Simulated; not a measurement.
# A short convergence ladder for HfGe₂ (Cmcm, 6 atoms in the cell)

```yaml
crystal:
  lattice:
    - [1.88359, -7.45040, 0.00000]
    - [1.88359, 7.45040, 0.00000]
    - [0.00000, 0.00000, 3.73404]
  atoms:
    - { symbol: Hf, position: [0.10613, 0.89387, 0.25000] }
    - { symbol: Hf, position: [0.89387, 0.10613, 0.75000] }
    - { symbol: Ge, position: [0.44042, 0.55958, 0.25000] }
    - { symbol: Ge, position: [0.55958, 0.44042, 0.75000] }
    - { symbol: Ge, position: [0.25015, 0.74985, 0.75000] }
    - { symbol: Ge, position: [0.74985, 0.25015, 0.25000] }
```

Base method: LDA (PW92), default PAW files made with PBE (plane waves).

Base settings: basis.ecutwfc = 420 eV; kpoints.mp_grid.grid = 5 5 5; hamiltonian.xc = lda; hamiltonian.pseudopotentials = {kind: paw} (the program's default PAW files); scf.occupations.method = gaussian; scf.occupations.width = 0.1 eV.

Core times come from one kind of shared machine, to one figure; runs under 30 s give none.

**Zone-centre phonons against the cutoff**

In this ladder: phonons.method = dfpt.

The mesh stays at the base's, so the ladder's end is converged at best in this setting alone.

Frequencies are those of the unrelaxed cell, without the LO-TO term of polar crystals.

Only quantities that move along the ladder and can be compared are tabulated.

| basis.ecutwfc | highest zone-centre frequency (cm⁻¹) | lowest optical frequency (cm⁻¹) | core time / last (rough) |
|---|---|---|---|
| 210 eV | 241.4 | -37.1 | 0.4 |
| 295 eV | 224.9 | 77.3 | 0.6 |
| 420 eV | 227.3 | 76.9 | 0.9 |
| 505 eV | 227.3 | 76.9 | 1 |

Coarsest basis.ecutwfc that holds the highest zone-centre frequency within 10 cm⁻¹ of the last step, with all finer ones: 295 eV; the step before is off by 14 cm⁻¹.

Coarsest basis.ecutwfc that holds the lowest optical frequency within 5 cm⁻¹ of the last step, with all finer ones: 295 eV; the step before is off by 110 cm⁻¹.

On the base run: the starting cell comes from a database of computed structures (which also holds hypothetical and non-ambient phases and stackings), without a prior relaxation at this level. Its lattice was rescaled by up to half a per cent. In the base run, with a pressure of about -3 GPa the cell is away from its equilibrium volume at this level. Without a gap this mesh is coarse (it stands for a supercell whose shortest vector is 19 Å).

Keys are those of the program.
